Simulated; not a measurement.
Adsorption energy and surface dipole of H2 on the 1x1 (01-12) surface of corundum (cut with top plane 2 O), one in a 1x1 cell, started at the site 'over O at depth 0.9 Å', worked from the runs' numbers; total energies count from the potentials' own zero.

Host crystal: corundum, with a band gap (PBE, scalar-relativistic without spin-orbit coupling).

Method: PBE with D3(BJ) dispersion (plane waves to 420 eV, PAW).

Set-up: 32 atoms, 9.1 Å thick at the start under the adsorbate (thin: gaps and levels are the slab's own); mesh 4x4x1; 0.01 eV smearing; dipole correction on; 14 atoms held, the rest relaxed; no symmetry held; no spin, no spin-orbit, no U. At the end no host atom lies within bonding distance. In D3-corrected PBE it is, or lies within 0.03 eV of, the lowest of the starts that converged.

| quantity | value |
|---|---|
| slab with the adsorbate | -16741.320 eV |
| clean slab, same cell and mesh | -16709.339 eV |
| reference, H2(g) | -31.747 eV |
| area of the cell | 24.92 Å² |
| change of the step from the bottom to the top vacuum level | -0.550 eV |

Question: What is the adsorption energy against this reference?

Answer: E(slab + adsorbate) − E(slab) − E(reference) = -0.23 eV, so in this state the adsorbate is more stable than in the reference, at a coverage of 4.01 a nm².

Question: What dipole does adsorption add to the slab along the outward normal (Helmholtz relation, ε₀ = 0.005526 e/(V·Å))?

Answer: p = −ε₀·A·ΔV = 0.076 e·Å = 0.36 D; its positive end points to the vacuum, which lowers the vacuum level.
